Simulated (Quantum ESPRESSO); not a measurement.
# Input and output of a self-consistent single point for C (Fd-3m, 2 atoms in the cell) (Quantum ESPRESSO)

Method of the run: PBEsol, PseudoDojo standard norm-conserving (PBESOL) pseudopotentials (plane waves; Quantum ESPRESSO).

Input as run:

```fortran
&control
    calculation = 'scf'
    prefix = 'c'
    outdir = './tmp/'
    pseudo_dir = './'
    tprnfor = .true.
    tstress = .true.
/
&system
    ibrav = 0
    nat = 2
    ntyp = 1
    ecutwfc = 85
    occupations = 'smearing'
    smearing = 'gaussian'
    degauss = 0.0036749
/
&electrons
    conv_thr = 1.0e-11
    mixing_beta = 0.3
/
ATOMIC_SPECIES
C     12.0110  C.upf
ATOMIC_POSITIONS angstrom
C     1.8236380000    1.8236380000    1.8236380000
C     2.7354570000    2.7354570000    2.7354570000
K_POINTS automatic
10 10 10  0 0 0
CELL_PARAMETERS angstrom
   0.0000000000     1.8236380000     1.8236380000
   1.8236380000     0.0000000000     1.8236380000
   1.8236380000     1.8236380000     0.0000000000
```

Output (repeated stretches shortened):

```
     Message from routine setup:
     using ibrav=0 with symmetry is DISCOURAGED, use correct ibrav instead
     G-vector sticks info
     --------------------
     sticks:   dense  smooth     PW     G-vecs:    dense   smooth      PW
     Sum         559     559    169                 8657     8657    1471

     bravais-lattice index     =            0
     lattice parameter (alat)  =       4.8736  a.u.
     unit-cell volume          =      81.8545 (a.u.)^3
     number of atoms/cell      =            2
     number of atomic types    =            1
     number of electrons       =         8.00
     number of Kohn-Sham states=            8
     kinetic-energy cutoff     =      85.0000  Ry
     charge density cutoff     =     340.0000  Ry
     scf convergence threshold =      1.0E-11
     mixing beta               =       0.3000
     number of iterations used =            8  plain     mixing
     Exchange-correlation= PBESOL
                           (   1   4  10   8   0   0   0)

     crystal axes: (cart. coord. in units of alat)
               a(1) = (   0.000000   0.707107   0.707107 )
               a(2) = (   0.707107   0.000000   0.707107 )
               a(3) = (   0.707107   0.707107   0.000000 )

     reciprocal axes: (cart. coord. in units 2 pi/alat)
               b(1) = ( -0.707107  0.707107  0.707107 )
               b(2) = (  0.707107 -0.707107  0.707107 )
               b(3) = (  0.707107  0.707107 -0.707107 )

     ./C.upf
     Pseudo is Norm-conserving + core correction, Zval =  4.0
     Using radial grid of 1248 points,  4 beta functions with:

     atomic species   valence    mass     pseudopotential
     C                 4.00    12.01100     C ( 1.00)

     48 Sym. Ops., with inversion, found (24 have fractional translation)

   Cartesian axes

     site n.     atom                  positions (alat units)
         1        C      tau(   1) = (   0.7071068   0.7071068   0.7071068  )
         2        C      tau(   2) = (   1.0606602   1.0606602   1.0606602  )

     number of k points=    47  Gaussian smearing, width (Ry)=  0.0037
                       cart. coord. in units 2pi/alat
        k(    1) = (   0.0000000   0.0000000   0.0000000), wk =   0.0020000
        k(    2) = (   0.0707107   0.0707107  -0.0707107), wk =   0.0160000
        k(    3) = (   0.1414214   0.1414214  -0.1414214), wk =   0.0160000
   [... 44 lines left out ...]

     Dense  grid:     8657 G-vectors     FFT dimensions: (  32,  32,  32)

     Initial potential from superposition of free atoms

     starting charge       7.9999, renormalised to       8.0000

     Self-consistent Calculation

     iteration #  1     ecut=    85.00 Ry     beta= 0.30
     Davidson diagonalization with overlap
     ethr =  1.00E-02,  avg # of iterations =  3.1

     total energy              =     -24.02400058 Ry
     estimated scf accuracy    <       0.09494057 Ry

     iteration #  2     ecut=    85.00 Ry     beta= 0.30
     Davidson diagonalization with overlap
     ethr =  1.19E-03,  avg # of iterations =  1.1

     total energy              =     -24.00634075 Ry
     estimated scf accuracy    <       0.03916537 Ry

     iteration #  3     ecut=    85.00 Ry     beta= 0.30
     Davidson diagonalization with overlap
     ethr =  4.90E-04,  avg # of iterations =  1.9

     total energy              =     -24.01091177 Ry
     estimated scf accuracy    <       0.00042427 Ry

   [... 12 blocks of this kind left out ...]

     iteration # 16     ecut=    85.00 Ry     beta= 0.30
     Davidson diagonalization with overlap
     ethr =  3.10E-13,  avg # of iterations =  2.0

     total energy              =     -24.01049957 Ry
     estimated scf accuracy    <          1.7E-11 Ry

     iteration # 17     ecut=    85.00 Ry     beta= 0.30
     Davidson diagonalization with overlap
     ethr =  2.16E-13,  avg # of iterations =  1.0

     End of self-consistent calculation

          k = 0.0000 0.0000 0.0000 (  1067 PWs)   bands (ev):

    -8.4896  12.1767  12.1767  12.1767  17.5542  17.5542  17.5542  24.0364

          k = 0.0707 0.0707-0.0707 (  1076 PWs)   bands (ev):

    -8.2246  10.5714  11.7568  11.7568  18.1033  18.1033  18.3975  24.3292

   [... 45 blocks of this kind left out ...]

     the Fermi energy is    14.4235 ev

!    total energy              =     -24.01049957 Ry
     estimated scf accuracy    <          2.8E-12 Ry
     smearing contrib. (-TS)   =      -0.00000000 Ry
     internal energy E=F+TS    =     -24.01049957 Ry

     The total energy is F=E-TS. E is the sum of the following terms:
     one-electron contribution =       7.53571640 Ry
     hartree contribution      =       1.96436867 Ry
     xc contribution           =      -8.50061433 Ry
     ewald contribution        =     -25.00997031 Ry

     convergence has been achieved in  17 iterations

     Forces acting on atoms (cartesian axes, Ry/au):

     atom    1 type  1   force =     0.00000000    0.00000000    0.00000000
     atom    2 type  1   force =     0.00000000   -0.00000000    0.00000000

     Total force =     0.000000     Total SCF correction =     0.000000

          total   stress  (Ry/bohr**3)                   (kbar)     P=     -290.14
  -0.00197231   0.00000000   0.00000000         -290.14        0.00        0.00
   0.00000000  -0.00197231   0.00000000            0.00     -290.14        0.00
   0.00000000   0.00000000  -0.00197231            0.00        0.00     -290.14

   JOB DONE.
```

The run converged in 17 iterations.

The starting cell comes from a database of computed structures (which also holds hypothetical and non-ambient phases and stackings), without a prior relaxation at this level. Its lattice was rescaled by a random factor within 2.5 % of one. With a pressure of about -29 GPa the cell is away from its equilibrium volume at this level.
